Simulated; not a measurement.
Take TaRu in the CsCl type structure (space group Pm-3m, No. 221; relaxed with 0.1 eV smearing) as the base.

```xyz
2
Lattice="3.1408 0.0000 0.0000 0.0000 3.1408 0.0000 0.0000 0.0000 3.1408" Properties=species:S:1:pos:R:3 pbc="T T T"
Ta     1.5704     1.5704     1.5704
Ru     0.0000     0.0000     0.0000
```

Cartesian axes are those of the cell as printed.

Method: DFT with PBEsol, PAW potentials and a 420 eV plane-wave cutoff, scalar-relativistic without spin-orbit coupling.

One thing is altered: the cell is compressed by 5.48 % along z with no lateral relaxation; the atoms relax in the strained cell.

Problem. Predict the stress tensor and what it implies for the stiffness.

Solution. Stress of the strained cell less that of the base (GPa, compression positive):
```
   17.0     0.0     0.0
    0.0    17.0     0.0
    0.0     0.0    17.9
```

Then −Δσ_ii/ε with ε = -0.0548 gives secant stiffness values (nonlinear terms included at this strain): C33 ≈ 326 GPa, C13 ≈ 311 GPa and C23 ≈ 311 GPa.

As a check, the harmonic strain energy −½ V₀ Δσ:ε is 47 meV/atom; the computed energy rise is 39 meV/atom.

Whether these cells are dynamically stable was not tested. The final runs are not spin-polarised.
